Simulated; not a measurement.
Band gap of cubic perovskite SrHfO₃ (cubic high-temperature phase) at several levels of theory

No measured value is used here.

```csv
level (code),value (eV)
LDA,3.64
PBEsol+SOC,3.63 (indirect)
B3LYP (VWN-RPA form),5.72
HSE06+SOC,5.29 (indirect)
PBE0,…
```

### Question
Some entries are withheld; supply them.

### Answer

- PBE0, value (eV): 6.12

Computed values are for a static lattice. Levels without +SOC have no spin–orbit coupling; where heavier elements are present it shifts gaps, mostly down, and can invert bands.  Values are at the measured cell. Cutoffs and k meshes differ between the levels. The program's density-functional and Hartree–Fock values are scalar-relativistic unless marked +SOC, with PAW data made under PBE.
